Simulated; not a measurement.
## Fermi-surface data of double-hcp Co (P6_3/mmc, four layers)

```yaml
crystal:
  lattice:
    - [2.45968, 0.00000, 0.00000]
    - [-1.22984, 2.13015, 0.00000]
    - [0.00000, 0.00000, 7.95192]
  atoms:
    - { symbol: Co, position: [0.00000, 0.00000, 0.00000] }
    - { symbol: Co, position: [0.00000, 0.00000, 0.50000] }
    - { symbol: Co, position: [0.33333, 0.66667, 0.25000] }
    - { symbol: Co, position: [0.66667, 0.33333, 0.75000] }
```

All values below come from r2SCAN, rigid bands (plane waves, PAW, scalar-relativistic). Condition of this run: functional r2SCAN on the same cell. Cell: cell and atoms relaxed with PBEsol. The run started spin-polarised and ended ferromagnetic, with 7.09 μB per cell.

```yaml
density of states at the Fermi level: 2.40 states/(eV·cell), both spins
bare Sommerfeld coefficient: 1.41 mJ/(mol of atoms·K²)
drude_plasma_energy: 7.1 (x), 7.1 (y), 6.8 (z) eV
root-mean-square Fermi velocity: 5.7e5 m/s
resistivity times τ: 9.6 (x), 9.6 (y), 10.7 (z) ×10⁻²² Ω·m·s
spin_polarisation_of_the_density_of_states: -0.57
spin polarisation of the conductivity (equal τ): 0.58
```

A metal at this level (no band gap); rigid bands, thermally averaged at 300 K, both spins. The ferromagnetic order is imposed at its 0 K moment, whatever the Curie temperature. Spin-orbit coupling is left out. τ is one relaxation time for all states.

Double-hcp Co is not the form stable at room temperature and pressure. That is hcp Co, which has the same space group but two layers a cell.
